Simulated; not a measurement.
## Worked sum: formation energy of FeCo (CsCl type, Pm-3m) from the elements

This concerns the formation energy of FeCo (CsCl type, Pm-3m) from the elements. Reaction: Co (hcp) + Fe (bcc) → FeCo (CsCl type). A negative value means that the right-hand side lies lower. The value is per atom of the solid.

FeCo (CsCl type, Pm-3m), 2 atoms in the cell; spin state with PBE: parallel moments, net moment 4.5 μB a cell. Conventional cell: a = b = c = 2.8443 Å, α = β = γ = 90.00°.

Co (hcp, P6₃/mmc), 2 atoms in the cell; spin state with PBE: parallel moments, net moment 3.2 μB a cell.

Fe (bcc, Im-3m), 1 atom in the cell; spin state with PBE: net moment 2.2 μB a cell.

Setting: static, neutral cells (PAW) whose structures rest at the PBE level. The program runs with its PAW set soft_1. Other levels take these structures. The lattices are those relaxed with PBE, so at other levels the solids can be strained, which adds to the spread. A dispersion term (D3(BJ), or D4 for r2SCAN) was computed beside these levels and is taken off wherever the name lacks it. Space groups of crystals are read within 0.01 Å. No search over spin orders was made beyond those shown. Where moments are parallel, another order may lie lower.

Total energies of the cells in eV, at zero smearing width. They compare only within one column; the weights balance every element.

```json
[
 {"cell": "FeCo (CsCl type)", "atoms": "2", "weight": "+2", "PBE": "-9606.77554", "PBEsol": "-9541.87593"},
 {"cell": "Co (hcp)", "atoms": "2", "weight": "−1", "PBE": "-10252.31499", "PBEsol": "-10185.96029"},
 {"cell": "Fe (bcc)", "atoms": "1", "weight": "−2", "PBE": "-4480.48774", "PBEsol": "-4448.83543"}
]
```

PBE: 2 × (-9606.77554) − (-10252.31499) − 2 × (-4480.48774) = -0.261 eV; dividing by 4 atoms gives -0.07 eV/atom.

PBEsol: 2 × (-9541.87593) − (-10185.96029) − 2 × (-4448.83543) = -0.121 eV; dividing by 4 atoms gives -0.03 eV/atom.

What follows from the PBE value: A formula unit of FeCo has 2 atoms, so it forms with -0.0652 × 2 = -0.130 eV, or -12.5 kJ/mol at 96.485 kJ/mol per eV.
